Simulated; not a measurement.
A structure of tetragonal MoSi2 (1 1 0) on zinc-blende BN (1 1 1) (film strained to the substrate, started from cuts of the bulks and a machine-learned relaxation; slabs B21N21 and Mo4Si8, which can lie off the formulas) off equilibrium:

```xyz
54
Lattice="4.4395 0.0000 -0.0331 -2.2197 3.8447 0.0245 0.7481 -1.5504 25.1257" Properties=species:S:1:pos:R:3 pbc="T T T"
B     -0.2030     0.1574     1.4110
B      2.0191     1.4492     1.5234
B     -0.2053     2.7239     1.3641
B     -0.9148     1.4623     3.5417
B      1.2915     2.7473     3.5267
B      1.2947     0.1722     3.5239
B     -1.6485     2.7531     5.6368
B      2.7915     0.1903     5.5983
B      0.5722     1.4717     5.6181
B     -0.1536     0.1938     7.7117
B      2.0663     1.4754     7.6981
B     -0.1537     2.7569     7.7168
B     -0.8777     1.4736     9.8141
B      1.3419     2.7552     9.7992
B      1.3419     0.1920     9.7939
B     -1.6010     2.7498    11.9197
B      2.8382     0.1851    11.8815
B      0.6197     1.4676    11.9007
B     -0.1098     0.1906    14.0109
B      2.1320     1.4606    13.9963
B     -0.1112     2.7288    14.0167
N     -0.9362     1.4465     1.8735
N      1.2740     2.7299     1.8595
N      1.2832     0.1649     1.8501
N     -1.6613     2.7420     4.0156
N      2.7805     0.1822     3.9783
N      0.5635     1.4612     3.9974
N     -0.1647     0.1908     6.1104
N      2.0552     1.4724     6.0968
N     -0.1650     2.7538     6.1154
N     -0.8898     1.4751     8.2185
N      1.3298     2.7567     8.2040
N      1.3299     0.1935     8.1987
N     -1.6140     2.7544    10.3201
N      2.8254     0.1904    10.2817
N      0.6065     1.4724    10.3010
N     -0.1185     0.1870    12.3946
N      2.1065     1.4659    12.3803
N     -0.1185     2.7442    12.3998
N     -0.8374     1.4560    14.5200
N      3.6006    -1.1061    14.4365
N      1.3823     0.1752    14.4549
Mo    -0.7870     1.4028    16.9471
Mo     2.5628    -0.5383    19.0261
Mo    -0.6982     1.4864    21.5313
Mo     2.6753    -0.3047    23.5096
Si     1.4275     2.6881    16.5912
Si     1.4376     0.1170    16.5843
Si     0.3313     0.7433    19.1892
Si     2.5635     2.0168    19.1851
Si     1.5317     2.7566    21.3754
Si     1.5063     0.2099    21.3336
Si     0.4516     0.9851    24.1678
Si     2.6954     2.2533    24.0640
```

Method: PBE (plane waves to 420 eV, PAW). No spin–orbit coupling; the runs are not spin-polarised. Its k-point mesh 7×7×1, Fermi–Dirac width 0.05 eV.

**Question.** What forces act on the atoms (eV/Å, in the order given), and what is the pressure?

**Answer.** 
```tsv
atom	Fx	Fy	Fz
B1	0.005	0.083	-0.955
B2	-0.008	0.034	-1.250
B3	-0.013	-0.018	-0.805
B4	-0.089	-0.062	-1.087
B5	-0.005	-0.058	-1.045
B6	0.016	0.013	-1.168
B7	-0.005	-0.042	-0.383
B8	0.000	-0.034	-0.386
B9	-0.004	-0.036	-0.396
B10	0.003	-0.023	-0.043
B11	0.002	-0.023	-0.047
B12	0.003	-0.022	-0.038
B13	0.003	-0.015	0.035
B14	0.004	-0.015	0.041
B15	0.005	-0.015	0.041
B16	0.014	-0.023	-0.103
B17	0.014	0.010	-0.104
B18	-0.015	-0.007	-0.105
B19	0.105	-0.177	0.500
B20	-0.161	-0.067	0.475
B21	0.140	0.104	0.417
N22	-0.072	-0.034	0.563
N23	0.225	-0.030	0.545
N24	-0.160	-0.093	0.616
N25	0.045	0.032	0.756
N26	-0.014	-0.031	0.800
N27	-0.074	0.028	0.801
N28	0.000	-0.010	0.199
N29	-0.003	-0.010	0.206
N30	0.007	-0.008	0.194
N31	0.002	-0.011	-0.035
N32	0.004	-0.012	-0.033
N33	0.004	-0.012	-0.032
N34	0.001	-0.007	0.000
N35	0.007	-0.009	-0.001
N36	0.003	-0.014	-0.001
N37	0.013	-0.016	0.143
N38	-0.015	-0.010	0.145
N39	0.018	0.015	0.144
N40	-0.001	0.028	0.576
N41	0.055	-0.095	1.204
N42	0.032	-0.083	1.221
Mo43	-0.022	0.141	-0.099
Mo44	-0.099	-0.026	1.769
Mo45	0.145	0.205	-0.643
Mo46	0.084	-0.097	0.485
Si47	0.158	-0.075	-1.733
Si48	-0.350	0.261	-1.727
Si49	-0.030	0.190	-1.043
Si50	0.145	0.117	-1.011
Si51	-0.280	0.069	0.627
Si52	0.162	-0.230	0.597
Si53	0.199	0.035	0.626
Si54	-0.200	0.182	0.544
```

Pressure: -0.93 GPa.
